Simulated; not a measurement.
Take MgS in the rock salt structure (space group Fm-3m, No. 225; a = 5.2297 Å) as the base. Axes: x, y, z lie along the cube axes.

All numbers come from plane-wave PAW DFT at the PBE level (unnamed code 420 eV), no spin-orbit coupling.

It is then changed as follows: a pure shear with ε_yz = ε_zy = 0.0388, atoms relaxed at fixed cell.

Task: Predict the stress tensor and what it implies for the stiffness.

Result: Stress of the strained cell less that of the base (GPa, compression positive):
```
  -0.22    0.00    0.00
   0.00    0.29   -4.24
   0.00   -4.24    0.29
```

Then −Δσ/γ with γ = 2ε = 0.0776 gives secant stiffness values (nonlinear terms included at this strain): C44 ≈ 55 GPa.

As a check, the harmonic strain energy −½ V₀ Δσ:ε is 18 meV/atom; the computed energy rise is 18 meV/atom.

Stability against distortions was not tested.
